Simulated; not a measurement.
Start of a relaxation of (BaSe)2/(NaI)10 rock salt (001) superlattice on BaSe:

```
CELL_PARAMETERS angstrom
      4.70745     0.00000     0.00000
      0.00000     4.70745     0.00000
      0.00000     0.00000    38.75666
ATOMIC_POSITIONS crystal
  Ba 0.00000 0.00000 0.00000
  Se 0.50000 0.50000 0.00000
  Ba 0.50000 0.50000 0.08589
  Se 0.00000 0.00000 0.08589
  Na 0.00000 0.00000 0.17024
  I  0.50000 0.50000 0.17024
  Na 0.50000 0.50000 0.25306
  I  0.00000 0.00000 0.25306
  Na 0.00000 0.00000 0.33589
  I  0.50000 0.50000 0.33589
  Na 0.50000 0.50000 0.41871
  I  0.00000 0.00000 0.41871
  Na 0.00000 0.00000 0.50153
  I  0.50000 0.50000 0.50153
  Na 0.50000 0.50000 0.58435
  I  0.00000 0.00000 0.58435
  Na 0.00000 0.00000 0.66718
  I  0.50000 0.50000 0.66718
  Na 0.50000 0.50000 0.75000
  I  0.00000 0.00000 0.75000
  Na 0.00000 0.00000 0.83282
  I  0.50000 0.50000 0.83282
  Na 0.50000 0.50000 0.91565
  I  0.00000 0.00000 0.91565
```

Level of theory: PBE (plane waves to 420 eV, PAW). Spin–orbit coupling is left out. Its k-point mesh 5×5×1, Fermi–Dirac width 0.01 eV.

Held fixed: cell quantities a, b, angles; free forces relaxed under 0.02 eV/Å.

### Question
What does it relax into, and how much energy is released?

### Answer
The energy falls by 0.209 eV, and the end has space group P4/nmm, which the start had and the run cannot lower.

```
CELL_PARAMETERS angstrom
      4.70745     0.00000     0.00000
      0.00000     4.70745     0.00000
      0.00000     0.00000    39.09883
ATOMIC_POSITIONS crystal
  Ba 0.00000 0.00000 0.00185
  Se 0.50000 0.50000 0.99973
  Ba 0.50000 0.50000 0.08403
  Se 0.00000 0.00000 0.08615
  Na 0.00000 0.00000 0.16522
  I  0.50000 0.50000 0.17316
  Na 0.50000 0.50000 0.25522
  I  0.00000 0.00000 0.25268
  Na 0.00000 0.00000 0.33569
  I  0.50000 0.50000 0.33669
  Na 0.50000 0.50000 0.41922
  I  0.00000 0.00000 0.41884
  Na 0.00000 0.00000 0.50150
  I  0.50000 0.50000 0.50169
  Na 0.50000 0.50000 0.58438
  I  0.00000 0.00000 0.58419
  Na 0.00000 0.00000 0.66667
  I  0.50000 0.50000 0.66705
  Na 0.50000 0.50000 0.75020
  I  0.00000 0.00000 0.74920
  Na 0.00000 0.00000 0.83067
  I  0.50000 0.50000 0.83321
  Na 0.50000 0.50000 0.92066
  I  0.00000 0.00000 0.91272
```
